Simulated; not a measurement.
A stack in vacuum: Sc-slab (2×2) on hBN (√7×√7), lattices turned by 40.9° to each other, started with no shift (layers strained to one cell); the local minimum reached from a spacing of 2.1 Å, and another start can end elsewhere.

Method: PBE+D3(BJ) (plane waves to 420 eV, PAW). Spin–orbit coupling is left out. Its k-point mesh 6×6×1, Fermi–Dirac width 0.05 eV. A dipole correction is on.

Task: Predict its spacing, binding and band alignment.

Result: height gap between the rumpled layers, from the topmost hBN atom to the lowest Sc atom: 1.85 Å
step of the vacuum level across the stack (top less bottom): +0.52 eV
in-plane strain of Sc-slab against the same thin slab relaxed alone: +2.5 %
interaction energy of the frozen layers: -61.9 meV/Å²
interaction energy without the D3 term at this geometry: -25.9 meV/Å²
work functions of the lower and upper faces: 2.94 and 3.46 eV
estimate of the barrier from a rigid shift of the sheet's edges: withheld, since binding this strong or this close can mix the sheet's bands with the metal's
work function of the Sc-slab alone, frozen as in the stack, at the face that meets hBN: 3.50 eV
electron barrier by the Schottky–Mott rule, from the layers frozen as in the stack: 2.14 eV
